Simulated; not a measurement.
LiCl (rock salt), cut as (100) film, 2 layers, bare; geometry relaxed with PBE. The relaxation kept the symmetry of its start, so a lower minimum of less symmetry isn't excluded. The in-plane lattice is held at the bulk value. The smallest surface cell admits no reconstruction. With PBE the gap on the k-mesh of the run is 5.79 eV. k-points: Γ-centred 7×7×1 mesh; occupations: Fermi-Dirac, 0.020 eV; spin polarisation not allowed. Scalar-relativistic, no spin-orbit coupling.

### Question
What gap does HSE06 give on the same geometry and mesh?

### Answer
7.01 eV, wider by 1.22 eV.
